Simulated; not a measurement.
## Response to strain in GaAs

Base system: GaAs in the zinc blende structure (space group F-43m, No. 216; a = 5.603 Å).

Strains are applied to the cell and any free atomic positions relax.

All numbers come from LDA, scalar-relativistic without spin-orbit coupling.

Candidates:
(a) isotropic strain +1.50 %
(b) isotropic strain −0.50 %
(c) isotropic strain −2.00 %
(d) isotropic strain −3.00 %

Notes on the quantities. energy relative to the base: free energy F.

### Question
Order them by energy relative to the base, highest first.

### Answer
(d) isotropic strain −3.00 % (+46 meV/atom), (c) isotropic strain −2.00 % (+20 meV/atom), (a) isotropic strain +1.50 % (+9.7 meV/atom), (b) isotropic strain −0.50 % (+1.2 meV/atom)

Stability against distortions was not tested.
